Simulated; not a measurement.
Input and output of a relaxation of cell and atoms for Cs₂MgFeC₆N₆ (Fm-3m, 16 atoms in the cell).

Level of theory: r2SCAN, default PAW files made with PBE (plane waves).

```
Cs2MgFe(CN)6
1.0
    0.00000     5.23745     5.23745
    5.23745     0.00000     5.23745
    5.23745     5.23745     0.00000
Cs Mg Fe C N
2 1 1 6 6
Direct
  0.25000   0.25000   0.25000
  0.75000   0.75000   0.75000
  0.50000   0.50000   0.50000
  0.00000   0.00000   0.00000
  0.82026   0.17974   0.82026
  0.17974   0.82026   0.17974
  0.82026   0.17974   0.17974
  0.17974   0.82026   0.82026
  0.82026   0.82026   0.17974
  0.17974   0.17974   0.82026
  0.70755   0.70755   0.29245
  0.29245   0.29245   0.70755
  0.29245   0.70755   0.70755
  0.70755   0.29245   0.29245
  0.70755   0.29245   0.70755
  0.29245   0.70755   0.29245
```

Reference input (self-consistent single point, DFT, r2SCAN, plane waves, default PAW files made with PBE): kpoints.mp_grid.grid = 3 3 3; hamiltonian.xc = r2scan; hamiltonian.pseudopotentials = {kind: paw} (the program's default PAW files); scf.occupations.method = gaussian; scf.occupations.width = 0.05 eV. This run's input differs from it in these lines:

Input:
```diff
@@ -22,2 +22,4 @@
     - { symbol: N, position: [0.292450, 0.707550, 0.292450] }
+basis:
+  ecutwfc: 700.0 eV
 kpoints:
@@ -29,2 +31,4 @@
   occupations: { method: gaussian, width: 0.05 eV }
+relax:
+  cell: {}
 output:
```

The program printed (abridged):

```
   [... SCF lines of the steps left out ...]
relax step   1: F+E_penalty+E_count = -21609.58106761 eV  Δ(F+E_penalty+E_count) = +0.000e0 eV  max|allowed force component| = 1.266e0 eV/Å  Δτ_max = 0.0000 Å  P = -2.615 GPa  Ω = 287.337 Å³  (10 SCF iters, dr2 threshold 1.00e-7 eV, accepted)
relax step   2: F+E_penalty+E_count = -21609.65258302 eV  Δ(F+E_penalty+E_count) = -7.152e-2 eV  max|allowed force component| = 1.684e-2 eV/Å  Δτ_max = 0.0087 Å  P = -0.406 GPa  Ω = 282.179 Å³  energy of the carried Pulay correction = +5.785e-4 eV  [...]
   [... lines left out ...]
relax step   4: F+E_penalty+E_count = -21609.65613863 eV  Δ(F+E_penalty+E_count) = -8.975e-5 eV  max|allowed force component| = 8.440e-3 eV/Å  Δτ_max = 0.0007 Å  P = -0.006 GPa  Ω = 279.921 Å³  energy of the carried Pulay correction = +8.350e-4 eV  [...]
relax step   5: F+E_penalty+E_count = -21609.65537600 eV  Δ(F+E_penalty+E_count) = +7.626e-4 eV  max|allowed force component| = 8.764e-3 eV/Å  Δτ_max = 0.0000 Å  P = -0.008 GPa  Ω = 279.921 Å³  stress off target by 7.96e-3 GPa  SCF on the basis [...]
basis re-selected at this cell: Δ(F+E_penalty+E_count) = +7.626e-4 eV, ΔP = -0.001 GPa vs the last step
the relaxation is at rest under the 48 symmetry operations that the run kept from its start: a minimum is not shown …
Free energy (F): -21609.655376 eV
Internal energy: -21609.655376 eV  (E = F + TS)
E sigma→0 (E₀):  -21609.655376 eV
Fermi energy:    5.665857 eV
--- Forces (eV/Å), atoms counted from 1 ---
  atom   1  Cs     0.00000000     0.00000000    -0.00000000
  atom   2  Cs    -0.00000000     0.00000000     0.00000000
   [... lines left out ...]
  cell:  # Å, volume = 279.9213 Å³
   [... lines left out ...]
    - { symbol: N, position: [0.293286160139127, 0.293286160139127, 0.706713839860873] }
    - { symbol: N, position: [0.2932861601391269, 0.7067138398608731, 0.706713839860873] }
    - { symbol: N, position: [0.706713839860873, 0.293286160139127, 0.293286160139127] }
    - { symbol: N, position: [0.7067138398608731, 0.2932861601391269, 0.706713839860873] }
    - { symbol: N, position: [0.293286160139127, 0.706713839860873, 0.293286160139127] }
```

The run converged. 

Summary of the result:
- Free energy E − TS (on the zero of these files): -21609.6554 eV
- Top of the valence band (on the code's own zero): 3.32 eV
- Gap on the k-point mesh: 4.69 eV
- Pressure: -0.01 GPa
- Largest force (vector length): 0.009 eV/Å
- Final cell: a = b = c = 7.343 Å, α = β = γ = 60.00°
- Final volume per atom: 17.50 Å³
- Relaxation steps: 5

The starting cell comes from a database of computed structures (which also holds hypothetical and non-ambient phases and stackings), without a prior relaxation at this level. The relaxation keeps the symmetry of its start, so its end need not be a minimum. The program's pressure includes its estimate of the finite-basis (Pulay) stress.

Cost on one core of a shared machine: roughly 70 s.
